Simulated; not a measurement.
MoSe2 on ZnO-ML (MoSe2 trigonal-prismatic (1H); facing Se atop O, held by symmetry; ZnO-ML a predicted or substrate-bound sheet, here free; layers strained to one cell), space group P3m1.

The geometry comes from a PBE+D3(BJ) relaxation.

```yaml
crystal:
  lattice:
    - [3.27111, 0.00000, 0.00000]
    - [-1.63556, 2.83287, 0.00000]
    - [0.00000, 0.00000, 24.69000]
  atoms:
    - { symbol: Zn, position: [0.33333, 0.66667, 0.36417] }
    - { symbol: O, position: [0.66667, 0.33333, 0.36289] }
    - { symbol: Se, position: [0.66667, 0.33333, 0.50051] }
    - { symbol: Mo, position: [0.33333, 0.66667, 0.56850] }
    - { symbol: Se, position: [0.66667, 0.33333, 0.63649] }
```

Calculation: HSE06 (plane waves to 420 eV, PAW). Spin–orbit coupling is left out; the runs are not spin-polarised. Its k-point mesh 9×9×1, Fermi–Dirac width 0.01 eV. HSE06 ran on meshes of its own (9×9×1); its edges and gaps are taken over the mesh and over extra points off it, mostly where PBE has its edges. A dipole correction is on.

**Question.** List the levels next to the gap at (0.333, 0.333, 0.000) of this cell's own (folded) zone, from the top of the valence band (the table ends after a fixed count of bands, which can cut a degenerate set).

**Answer.** 
```
band  E − E_v (eV)
----  ------------
v4          -3.451
v3          -2.627
v2          -1.288
v1           0.000
c1           2.061
c2           3.158
c3           3.882
c4           5.446
```
